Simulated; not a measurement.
Starting geometry of a relaxation of a model of amorphous Si30N42H4 on rock-salt TiN (001), as a machine-learned potential (CHGNet) left it. It is a model cell: composition and starting density were chosen by hand.

```xyz
148
Lattice="9.0090 0.0000 0.0000 0.0000 9.0090 0.0000 0.0000 0.0000 19.4028" Properties=species:S:1:pos:R:3 pbc="T T T"
N      1.5104     1.3806     0.2383
N      1.3458     4.3972     0.2861
N      1.3855     7.3790     0.3452
N      4.4902     1.3279     0.3301
N      4.4900     4.3761     0.2934
N      4.3403     7.3371     0.2042
N      7.4191     1.3036     0.3705
N      7.4396     4.3745     0.2136
N      7.4369     7.3934     0.3970
N      8.9627     8.8902     2.3932
N      8.9455     2.8510     2.2980
N      8.9349     5.8745     2.3491
N      2.9473     8.8752     2.4298
N      2.9531     2.8758     2.3928
N      2.9304     5.8631     2.3740
N      5.9328     8.8515     2.3973
N      5.9545     2.8628     2.3694
N      5.9458     5.8656     2.3450
N      1.4731     1.3651     4.5490
N      1.4564     4.3734     4.4878
N      1.4698     7.3896     4.5785
N      4.4612     1.3471     4.5601
N      4.4588     4.3783     4.5251
N      4.4641     7.3824     4.5100
N      7.4406     1.3580     4.5281
N      7.4747     4.3700     4.4826
N      7.4771     7.3882     4.5606
N      9.0081     8.9255     6.5602
N      8.9780     2.8664     6.5098
N      0.0015     5.8528     6.6073
N      3.0256     8.8763     6.9933
N      2.9349     2.8546     6.6175
N      2.9529     5.8731     6.5929
N      6.0005     8.8331     6.8805
N      5.9233     2.8973     6.6347
N      6.0285     5.8708     6.5455
Ti     8.9230     8.8823     0.4114
Ti     8.8774     2.8543     0.1000
Ti     8.8321     5.9795     0.0076
Ti     2.9278     8.8807     0.3490
Ti     3.0843     2.9643     0.2920
Ti     2.7779     5.8270     0.3043
Ti     5.9688     8.8171     0.0855
Ti     6.0098     2.7421     0.0363
Ti     5.9556     5.8300     0.3532
Ti     1.4682     1.3908     2.3764
Ti     1.4009     4.3705     2.3375
Ti     1.4339     7.3590     2.4120
Ti     4.4776     1.3559     2.3879
Ti     4.4609     4.3561     2.3890
Ti     4.4325     7.3831     2.3843
Ti     7.4212     1.3660     2.3944
Ti     7.4671     4.3514     2.3193
Ti     7.4442     7.3738     2.4283
Ti     8.9910     8.8831     4.5239
Ti     8.9633     2.8471     4.4424
Ti     8.9680     5.8972     4.4810
Ti     2.9413     8.8708     4.5723
Ti     2.9519     2.8566     4.4935
Ti     2.9638     5.8941     4.4939
Ti     5.9704     8.8495     4.5533
Ti     5.9547     2.8861     4.4999
Ti     5.9786     5.8688     4.4849
Ti     1.3237     1.4370     6.8342
Ti     1.4816     4.3639     6.4582
Ti     1.4130     7.3512     6.7604
Ti     4.4084     1.3784     6.5180
Ti     4.3880     4.4572     6.6572
Ti     4.5657     7.2748     6.5867
Ti     7.4768     1.3285     6.5578
Ti     7.5537     4.4261     6.5447
Ti     7.5972     7.3369     6.7298
Si     0.1246     7.1458     9.7036
Si     1.7557     1.5893    17.8744
Si     2.9357     4.3530    16.7781
Si     6.7850     0.3784    14.1870
Si     0.3976     3.9936    14.7886
Si     3.8963     1.4277    13.8641
Si     7.2285     4.8160    14.6271
Si     7.2215     7.5071    16.5706
Si     8.1782     2.3342     9.3756
Si     0.4969     6.4251    12.7739
Si     8.9218     1.9821    12.4160
Si     7.7460     1.9529    16.5345
Si     2.1152     8.7379    15.7972
Si     1.9208     4.8735    10.5449
Si     1.1141     6.2781    16.5402
Si     6.8220     7.4611    11.5083
Si     5.4637     6.9659    14.2393
Si     4.5721     4.3225    14.0998
Si     4.6786     0.7560    10.9837
Si     4.0941     7.3963    17.8533
Si     6.5456     2.8251    12.2660
Si     2.1680     0.0884    12.8105
Si     4.8783     5.8417     9.6398
Si     7.7848     4.7980    10.2148
Si     2.1567     3.4823    12.5982
Si     3.1017     6.2801    12.2890
Si     3.1117     8.3740     8.7197
Si     6.3189     8.6476     8.8346
Si     5.9813     3.1438     8.3517
Si     1.8820     1.6209    10.2441
N      4.6479     7.3921     8.7264
N      6.3878     5.8365    10.6865
N      1.0926     0.9469    11.7194
N      5.3045     2.3763    11.1857
N      8.6910     5.4072    13.9123
N      6.1647     4.0682    13.4403
N      4.3945     4.2609    15.8180
N      0.8263     2.9187    13.5057
N      2.8446     6.0510    17.5093
N      7.7423     7.6298     8.7704
N      3.8219     0.4596    12.4384
N      1.9208     7.4611    12.6345
N      8.0218     3.1215    11.1758
N      3.4424     5.8319    10.6410
N      8.5618     7.2744    11.4816
N      2.6471     0.1000    17.3817
N      5.7505     7.8176    17.5078
N      4.8058     4.3455     8.7530
N      0.4006     5.3659     9.8624
N      6.4278     7.9045    13.2085
N      1.4645     4.6501    15.9303
N      6.3287     2.2767    17.4717
N      7.5371     3.8858     8.7595
N      6.4968     6.2272    15.4043
N      6.7950     1.4715     8.7721
N      4.2582     5.9693    13.5226
N      3.5665     3.1017    13.4816
N      3.3358     0.7314     9.8062
N      7.4047     1.4781    13.0004
N      0.1223     1.9189    17.5334
N      2.4272     0.7229    14.4534
N      5.9859     8.6961    10.6075
N      2.2959     3.1976    10.8655
N      8.5894     6.6194    17.3440
N      1.5689     7.6496     8.9149
N      5.3082     1.1389    14.7479
N      1.7494     5.1432    12.3274
N      1.3492     7.3919    15.3303
N      7.9275     3.4450    15.4975
N      7.5932     0.1793    15.7343
N      0.7206     1.7621     9.0129
N      2.8262     2.9263    17.6919
H      5.6164     2.6606    16.8395
H      5.1148     4.8311    16.2774
H      5.1533     0.9399    15.7398
H      4.5956     3.0875    10.9871
```

Calculation: PBE, scalar-relativistic without spin-orbit coupling (plane waves to 420 eV, PAW). Sampling: a 2×2×1 Γ-centred mesh; Fermi-Dirac width 0.1 eV; no spin polarisation. The cell may change along c alone.

Neighbours within N-N 1.70 Å, N-Ti 2.62 Å, N-Si 2.26 Å, N-H 1.22 Å, Ti-Ti 3.12 Å, Ti-Si 2.78 Å, Ti-H 2.10 Å, Si-Si 2.60 Å, Si-H 1.70 Å, H-H 0.90 Å count as bonded. Two cations that share two anions don't count as bonded, nor two that share one unless they lie closer than Ti-Ti 3.04 Å, Ti-Si 2.71 Å, Si-Si 2.38 Å.

What does the relaxation do?

The energy falls by 19 meV/atom in 25 steps, and the largest force component goes from 1.39 to 0.025 eV/Å. The run converged. The volume changes by -1.8 %, to 1546.4 Å³ (the energy change holds a step of up to some meV/atom where a fresh plane-wave basis is taken at the new cell). Stress components of up to 3.7 GPa stay. Mean coordination at one set of cut-offs (metal atoms count anions alone where O, N, F or Cl are present; crystal and film together): N 4.28 to 4.31, Ti 5.89 to 5.89, Si 3.97 to 4.00, H 1.00 to 1.00.

Which 12 atoms move most, and how (Å, apart from the cell's own change and a common shift)?


```
atom     dx     dy     dz
----  -----  -----  -----
Si85   0.59  -0.45  -0.37
Si82   0.17   0.18   0.44
Si89  -0.36   0.17   0.25
H147   0.14   0.44   0.09
N140   0.07  -0.21  -0.35
N118   0.18  -0.31  -0.20
N132   0.06  -0.27  -0.13
Si74   0.07  -0.20  -0.21
N122  -0.27   0.06   0.10
H145   0.12   0.25   0.04
N117  -0.03   0.07   0.26
N144   0.06  -0.19  -0.15
```
